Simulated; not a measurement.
Structure of liquid or glassy (it is in mid-quench) Si24O51B2 (periodic cell): The frame is taken from the quench, at a set temperature of 2537 K (mean kinetic temperature of the ramp that ends there 2860 K), run with the CHGNet potential and a short-range wall. O atoms were pushed apart under 1.9 Å during the dynamics, to hinder bonds among them. The volume is set by the preparation, not predicted. It is a model cell: composition and starting density were chosen by hand, and all elements were melted together. The stretch lasted under a few ps.

```xyz
77
Lattice="10.4764 0.0000 0.0000 0.0000 10.4764 0.0000 0.0000 0.0000 10.4764" Properties=species:S:1:pos:R:3 pbc="T T T"
Si    10.0879     9.4687     9.5158
Si     4.0441     4.6385     2.4298
Si     5.7290     6.0969     4.4954
Si     8.2892     5.3585     6.0894
Si     3.7208     1.5609     6.9469
Si     8.4647     1.9150     3.0527
Si     0.9848     5.3071    10.4577
Si     3.3947     2.0229     3.9236
Si     7.4636     9.7686     2.0587
Si     6.2662     0.0134     9.8170
Si     8.7177     0.3826     7.8998
Si     5.1384     8.7601     3.9163
Si     3.7674     5.2932     9.9687
Si     9.2851     3.8052     0.6312
Si     8.5597     7.3856     0.6020
Si     4.2871     8.3288    10.0864
Si     0.5505     7.5664     6.0339
Si     8.3001     2.1436     5.6647
Si     1.9656     9.4442     3.6376
Si     4.4334     2.7515     9.0499
Si     3.2316     6.9155     4.7142
Si     2.7153     0.4181     9.4601
Si     8.6671     5.6607     9.2430
Si     6.1418    10.4488     6.2391
O      3.5256     8.7302     4.6969
O      4.6668     6.7694     9.4704
O      3.3881     5.2285     1.1501
O      2.9972     3.3992     3.2283
O      7.6965     8.3082     1.7391
O      3.1618     1.9641     5.6194
O      1.2402     6.4620     1.1666
O      7.0938     2.6213     3.2606
O      4.6683     6.7886     5.6025
O      9.2246     1.7827     7.1745
O      7.7305     7.1412     9.4369
O      3.2821     9.5530     9.8276
O      7.0767     5.5007     5.0511
O      3.7063     8.1499     1.1379
O      4.3181     3.0916     7.2401
O      1.6815     8.2400     2.5417
O      5.4998     9.8436     2.8692
O      8.4518     0.1377     9.4224
O      6.1259     9.0642     5.3135
O      2.2665     4.9977     9.4536
O      8.0494     5.3371     7.6230
O      9.3527     1.7308     4.3792
O      2.7283     0.4582     7.7681
O      8.2029     0.2760     2.9694
O      9.5256     6.7250     6.1701
O      8.6114     3.8574     5.8393
O      6.7571     0.3982     1.1111
O      2.3054     0.6447     3.1627
O      4.7700     0.3767     6.9181
O      1.1479    10.1494     9.7868
O      5.6482     1.4960     9.4164
O      8.0351     4.0724    10.1051
O      5.7474     9.0041    10.4033
O      9.3380     2.5608     1.7035
O      8.8002     5.9294     0.8076
O      5.1225     4.9281     3.5952
O      6.8847     1.1630     5.3792
O     10.4051     5.6861     9.2327
O      0.3126     3.8757     0.1416
O      9.6578     8.4289     0.1686
O      4.9524     1.6446     3.6921
O      9.9851     9.6118     7.9207
O      5.8642     7.2643     3.3790
O      1.7763     6.3551     5.3654
O      0.7588     9.0175     4.9131
O      1.1062     8.0988     7.5232
O      4.8390     4.0946     9.7875
O      7.5351    10.3353     7.0899
O      3.3481     1.9576     9.8380
O      5.1202     3.4858     1.8917
O      3.1943     6.2318     3.2135
B      2.3664     7.4134     1.5627
B      5.7300     2.8243     2.9784
```

These are PBE, scalar-relativistic without spin-orbit coupling (plane waves to 420 eV, PAW) values and carry that method's errors. Sampling: the zone centre alone; Fermi-Dirac width 0.1 eV; no spin polarisation.

Question: What static pressure (without the ions' kinetic part) does the frame have on this sampling and cutoff?

Answer: -1.41 GPa

Question: Give the DFT forces beside those of the CHGNet potential, and the mean absolute difference of the components.

Answer: 
```
atom     Fx     Fy     Fz  Fx CHGNet  Fy CHGNet  Fz CHGNet
----  -----  -----  -----  ---------  ---------  ---------
Si1    2.94   2.23  -0.86       3.23       2.78       0.02
Si2   -1.70  -1.79   4.49      -1.83      -1.64       4.23
Si3   -0.50   0.90  -0.29      -0.45       0.81      -0.17
Si4    2.75   3.45   0.35       2.70       2.82       0.56
Si5   -1.23  -1.58   1.60      -1.06      -1.70       1.51
Si6    1.69  -2.13  -2.35       1.96      -2.16      -2.56
Si7    0.89   2.94  -2.46       0.56       2.56      -1.90
Si8   -1.70  -1.91   0.52      -1.55      -2.26       0.80
Si9   -6.69   3.75   0.21      -6.67       3.80       0.32
Si10   2.16   2.09   5.10       1.41       1.47       4.83
Si11   4.71  -0.09  -2.45       4.14       0.48      -2.84
Si12   3.06  -1.18   1.81       3.10      -0.61       1.70
Si13   1.33   2.48   1.50       1.40       2.37       1.36
Si14  -2.41  -1.07   0.60      -1.97      -0.63       0.37
Si15  -4.86   4.70  -2.29      -5.24       4.61      -2.35
Si16   0.68  -2.41   2.29       0.84      -2.08       2.51
Si17   1.60  -0.11   1.16       0.77      -0.65      -0.45
Si18   2.33   0.73   1.42       2.09       0.84       1.27
Si19  -1.25   0.49   2.32      -0.97       0.66       1.89
Si20   4.25  -0.27  -2.00       4.24      -0.16      -2.42
Si21  -2.45  -1.29   0.80      -1.91      -1.02       0.65
Si22  -5.23   2.32  -4.07      -5.14       1.54      -3.56
Si23  -1.79  -0.02  -2.59      -1.93      -0.29      -2.47
Si24   2.83  -1.26  -2.77       2.74      -1.16      -2.67
O25   -1.12  -0.45  -3.09      -1.43      -0.63      -3.14
O26   -2.94  -0.47   0.83      -3.31      -0.48       0.84
O27    0.71   0.66  -4.34       0.66       0.73      -4.00
O28   -0.39   1.33  -0.57      -0.52       1.40      -0.51
O29    2.06  -4.40  -1.40       2.26      -4.43      -1.41
O30   -2.82   0.49  -7.54      -2.96       0.28      -7.57
O31    1.63   0.43  -1.44       1.72       0.10      -1.68
O32   -2.21   2.55  -0.59      -2.18       2.69      -0.84
O33   -0.73  -1.91  -0.76      -0.77      -2.25      -0.82
O34   -2.07  -0.80  -1.20      -1.82      -1.05      -0.79
O35    2.73  -1.49   2.75       2.78      -1.16       2.70
O36    3.86  -3.04  -0.36       4.26      -3.00      -0.49
O37    0.35   1.08   0.48       0.22       1.50       0.42
O38   -3.81  -3.88   1.12      -4.01      -4.23       1.34
O39    0.31  -1.74   5.97       0.38      -1.75       6.37
O40    0.94   1.24  -0.46       1.05       1.09      -0.27
O41    1.36  -0.43  -1.21       1.32      -0.63      -1.28
O42   -0.98  -0.20   3.97      -0.37      -0.32       4.18
O43   -1.35   1.25   0.38      -1.45       1.02       0.53
O44    0.91   0.42  -0.36       1.15       0.56      -0.41
O45   -0.12   0.44   5.27      -0.36       0.61       5.47
O46   -0.63   2.01   1.99      -0.49       2.18       2.37
O47   -0.82   2.84   1.85      -0.98       3.39       1.58
O48    2.64   0.55   1.16       2.57       0.33       1.02
O49    0.09  -0.81  -1.81       0.55      -0.34      -2.04
O50    0.35  -5.55  -1.86       0.53      -5.90      -2.22
O51    0.21  -0.05  -4.97       0.45       0.11      -4.81
O52    0.60  -1.93   2.14       0.70      -1.82       2.28
O53    3.25  -1.45  -0.46       3.57      -1.27      -0.66
O54   -2.01   1.53   1.08      -2.51       1.86       1.12
O55    0.19  -0.19  -1.06       0.27      -0.19      -1.22
O56    1.82   0.44  -1.16       1.66       0.23      -1.29
O57    0.16   0.93  -2.71       0.17       1.27      -2.96
O58   -1.50   0.56   1.06      -1.77       0.38       1.31
O59    2.30  -5.45   2.64       2.59      -5.31       2.81
O60    1.52  -0.97   2.13       1.07      -0.55       1.98
O61    1.67   3.74   0.00       1.37       3.83       0.03
O62   -3.10   1.54  -0.42      -3.05       1.87      -0.69
O63    0.57  -2.00   2.30       0.34      -2.05       2.37
O64    2.35   1.54  -0.33       2.32       1.55      -0.53
O65    0.78   3.48  -1.20       0.60       3.19      -1.21
O66   -2.23   1.73  -0.66      -2.34       1.01      -1.18
O67   -0.87   2.41   0.83      -1.08       2.43       0.86
O68    0.18   2.94   0.53      -0.01       3.19       0.86
O69    1.57  -0.40  -1.39       1.57      -0.86      -0.93
O70   -0.22  -1.79  -2.34      -0.02      -1.21      -1.46
O71    0.15   0.67  -0.89       0.18       0.78      -0.72
O72   -3.51  -2.89   0.59      -3.11      -3.07       0.64
O73   -4.15  -2.56   1.48      -4.23      -2.69       1.22
O74    1.95  -2.01   0.33       2.24      -2.18       0.37
O75    0.14   0.67   0.39       0.38       0.57       0.62
B76   -0.10   1.30   1.99       0.37       1.68       1.81
B77   -1.11  -2.88  -0.73      -0.97      -2.82      -0.59
```
(forces in eV/Å)
Mean absolute difference 0.230 eV/Å against an r.m.s. DFT component of 2.22 eV/Å.
